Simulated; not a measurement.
```yaml
crystal:
  lattice:
    - [3.88996, 0.00000, 0.00000]
    - [-1.94498, 3.36880, 0.00000]
    - [0.00000, 0.00000, 28.68113]
  atoms:
    - { symbol: Al, position: [0.00000, 0.00000, 0.00007] }
    - { symbol: P, position: [0.00000, 0.00000, 0.08347] }
    - { symbol: Al, position: [0.66667, 0.33333, 0.11110] }
    - { symbol: P, position: [0.66667, 0.33333, 0.19427] }
    - { symbol: Al, position: [0.33333, 0.66667, 0.22218] }
    - { symbol: P, position: [0.33333, 0.66667, 0.30558] }
    - { symbol: Al, position: [0.66667, 0.33333, 0.33340] }
    - { symbol: P, position: [0.66667, 0.33333, 0.41680] }
    - { symbol: Al, position: [0.33333, 0.66667, 0.44444] }
    - { symbol: P, position: [0.33333, 0.66667, 0.52761] }
    - { symbol: Al, position: [0.00000, 0.00000, 0.55551] }
    - { symbol: P, position: [0.00000, 0.00000, 0.63891] }
    - { symbol: Al, position: [0.33333, 0.66667, 0.66673] }
    - { symbol: P, position: [0.33333, 0.66667, 0.75013] }
    - { symbol: Al, position: [0.00000, 0.00000, 0.77777] }
    - { symbol: P, position: [0.00000, 0.00000, 0.86094] }
    - { symbol: Al, position: [0.66667, 0.33333, 0.88885] }
    - { symbol: P, position: [0.66667, 0.33333, 0.97224] }
```

All values below come from PBE (plane waves to 420 eV, PAW). Spin–orbit coupling is left out; PBE gaps are too small against experiment. Its k-point mesh 9×9×2, Fermi–Dirac width 0.01 eV.

Task: Which polytype is this, and how does it compare with the cubic form?

Result: AlP 9R (hch), stacking ACBCBABAC, hexagonality 67 %, space group R3m (a stacking that need not occur in nature); +2.3 meV/atom against 3C, layer spacing over a = 0.8192 (ideal 0.8165), PBE gap 1.93 eV.
